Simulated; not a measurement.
CaO: response to strain

Base system: CaO in the rock salt structure (space group Fm-3m, No. 225).

```xyz
2
Lattice="0.0000 2.4154 2.4154 2.4154 0.0000 2.4154 2.4154 2.4154 0.0000" Properties=species:S:1:pos:R:3 pbc="T T T"
Ca     0.0000     0.0000     0.0000
O      2.4154     2.4154     2.4154
```

Strains are applied to the cell and any free atomic positions relax.

The values are results of PBE, no SOC, not measurements.

```json
[
 {"variant": "base", "pressure": "0.00 GPa", "electron mass": "1.4 mₑ along k, 0.44 mₑ across (at X)", "smallest direct gap": "4.03 eV"},
 {"variant": "isotropic strain −2.50 %", "pressure": "9.45 GPa", "electron mass": "1.4 mₑ along k, 0.42 mₑ across (at X)", "smallest direct gap": "3.99 eV"},
 {"variant": "isotropic strain −1.50 %", "pressure": "5.28 GPa", "electron mass": "1.4 mₑ along k, 0.43 mₑ across (at X)", "smallest direct gap": "4.01 eV"},
 {"variant": "isotropic strain −1.00 %", "pressure": "3.40 GPa", "electron mass": "1.4 mₑ along k, 0.43 mₑ across (at X)", "smallest direct gap": "4.02 eV"},
 {"variant": "isotropic strain −0.50 %", "pressure": "1.64 GPa", "electron mass": "1.4 mₑ along k, 0.44 mₑ across (at X)", "smallest direct gap": "4.03 eV"},
 {"variant": "isotropic strain +0.50 %", "pressure": "-1.53 GPa", "electron mass": "1.4 mₑ along k, 0.45 mₑ across (at X)", "smallest direct gap": "4.04 eV"},
 {"variant": "isotropic strain +1.00 %", "pressure": "___", "electron mass": "1.4 mₑ along k, 0.45 mₑ across (at X)", "smallest direct gap": "4.04 eV"},
 {"variant": "isotropic strain +1.50 %", "pressure": "-4.27 GPa", "electron mass": "1.4 mₑ along k, 0.46 mₑ across (at X)", "smallest direct gap": "4.04 eV"},
 {"variant": "isotropic strain +2.00 %", "pressure": "-5.50 GPa", "electron mass": "1.4 mₑ along k, 0.46 mₑ across (at X)", "smallest direct gap": "4.04 eV"},
 {"variant": "isotropic strain +2.50 %", "pressure": "-6.65 GPa", "electron mass": "1.5 mₑ along k, 0.47 mₑ across (at X)", "smallest direct gap": "4.04 eV"}
]
```

### Question
Complete the table.

### Answer

- isotropic strain +1.00 %, pressure: -2.95 GPa

Effective masses come from finite differences of ±0.01 Å⁻¹. Along k means along the line from Γ to the band edge. Gaps are read on the SCF mesh and a high-symmetry path. Whether these cells are dynamically stable was not tested.
